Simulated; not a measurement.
Take Hf in the diamond structure (space group Fd-3m, No. 227; a = 6.377 Å; a hypothetical phase, not in the database extracts checked; relaxed with 0.1 eV smearing) as the base. Axes: x, y, z lie along the cube axes.

Perturbation: uniaxial stress, 1 GPa tension along x; all other stress components relax to zero.

Levels (PAW): PBEsol (420 eV, no spin-orbit coupling); PBEsol+SOC (420 eV, spin-orbit coupling included).

The geometry is relaxed with PBEsol. Under this load the diamond structure collapses to a much denser tetragonal one (space group I4_1/amd, 22.7 Å³ per atom against 32.4 before), and the pressures are for that structure.

```
Quantity           Result
---------------  --------
PBEsol pressure  -0.3 GPa
```

Q: Predict the pressure from PBEsol+SOC.

A: The pressure becomes more negative by 0.2 GPa, from -0.3 GPa to -0.5 GPa.

Single points use the geometry relaxed with PBEsol. Differences between runs with and without spin-orbit coupling are approximate. Load acts through the strain it causes; cell and atoms are relaxed under it. Beyond what the load breaks, stability against distortions was not tested. The runs without spin-orbit coupling are not spin-polarised. Hf in the unloaded diamond structure has a high density of states at the Fermi level and may be magnetic at this level. Under uniaxial stress, 1 GPa tension along x the cell changed shape so far that it is another structure.
